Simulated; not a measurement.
Effect of biaxial strain −0.63 %, plane normal [001], relaxed out of plane on Ta

Base system: Ta in the bcc (W type) structure (space group Im-3m, No. 229; a = 3.320 Å; relaxed with 0.1 eV smearing). Axes: x, y, z lie along the cube axes.

It is then changed as follows: biaxial strain −0.63 %, plane normal [001], relaxed out of plane (Cartesian); in-plane vectors clamped, the third vector and the atoms free.

Method: PBE, PAW, 420 eV (without spin-orbit coupling). k-mesh 28×28×28 (Γ-centred); smearing 0.1 eV (Fermi–Dirac).

- Volume per atom: 18.21 Å³ (base 18.30 Å³)
- Space group: I4/mmm (No. 139) (base Im-3m (No. 229))
- Shortest interatomic distance: 5.425 bohr (base 5.434 bohr)
- Energy relative to the base (free energy F): +1.1 meV/atom
- Pressure (mean of the normal stresses, compression positive): 1.0 GPa (base 0.0 GPa)
- Band gap: zero (base zero)
- Out-of-plane strain: +0.77 %
- Mean in-plane stress (compression positive): +1.5 GPa

Stability against distortions was not tested. All final runs are without spin polarisation.
